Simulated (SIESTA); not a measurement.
**Short convergence ladders for WS2 (P6_3/mmc, 6 atoms in the cell)**

```
CELL_PARAMETERS angstrom
      1.57028    -2.71980     0.00000
      1.57028     2.71980     0.00000
      0.00000     0.00000    12.28304
ATOMIC_POSITIONS crystal
  W  0.33333 0.66667 0.25000
  W  0.66667 0.33333 0.75000
  S  0.33333 0.66667 0.87800
  S  0.66667 0.33333 0.37800
  S  0.66667 0.33333 0.12200
  S  0.33333 0.66667 0.62200
```

Base method: GGA PBE, numerical atomic orbitals DZP, PseudoDojo PBE standard norm-conserving potentials (rewritten from UPF to PSML) run with SIESTA 5.4.2.

Base settings: XC.functional = GGA; XC.authors = PBE; potentials = PseudoDojo PBE standard; PAO.BasisSize = DZP; PAO.EnergyShift = 0.01 Ry; MeshCutoff = 400 Ry; kgrid.MonkhorstPack = 4 4 1; OccupationFunction = FD; ElectronicTemperature = 0.05 eV; MaxSCFIterations = 150.

Core times come from one kind of shared machine, to one figure; runs under 30 s give none.

**The force threshold of a relaxation**

On WS2 (P3m1, 6 atoms in the cell): one atom moved by 0.15 angstrom.

In this ladder: MD.TypeOfRun = FIRE; MD.Steps = 40.

The mesh stays at the base's, so the ladder's end is converged at best in this setting alone.

Only quantities that move along the ladder and can be compared are tabulated.

```tsv
MD.MaxForceTol	free energy less the last step's (meV/atom)	largest force left (eV/Å)	relaxation steps	core time / last (rough)
0.2 eV/Ang	0.51	0.1996	5	0.2
0.1 eV/Ang	0.22	0.0829	12	0.3
0.05 eV/Ang	0.19	0.0495	18	0.4
0.03 eV/Ang	0.18	0.0276	23	0.8
0.02 eV/Ang	0.00	0.0175	40	1
```

Coarsest MD.MaxForceTol that holds the free energy within 0.1 meV/atom: not settled: the last two steps still differ by 0.18 meV/atom, over half the tolerance, so the ladder does not show it.

The largest force left is no converging property: each relaxation stops once it falls below the threshold.

**The size of the supercell around a displaced atom**

On WS2 (P6_3/mmc, 6 atoms in the cell), and larger cells.

Steps: 1 x 1 x 1 supercell, one W atom moved by 0.02 angstrom along z; 2 x 1 x 1 supercell, one W atom moved by 0.02 angstrom along z; and so on, with the mesh thinned in proportion.

Only quantities that move along the ladder and can be compared are tabulated.

```tsv
atoms	largest change of a force by the displacement (eV/Å)	core time / last (rough)
6	0.6788	0.3
12	0.6244	0.6
24	0.5972	1
```

Smallest size that holds the largest change of a force by the displacement within 0.005 eV/Å: not settled: the last two steps still differ by 0.027 eV/Å, over half the tolerance, so the ladder does not show it.

On the base run: the starting cell has typed, rounded lattice constants, without a prior relaxation at this level. Its lattice was rescaled by up to half a per cent. Spin polarisation is off. Values carry the incompleteness of an atom-centred basis. In the base run, with a pressure of about 6 GPa the cell is away from its equilibrium volume at this level.

Left out of this page: 4 runs of the series failed or unconverged.
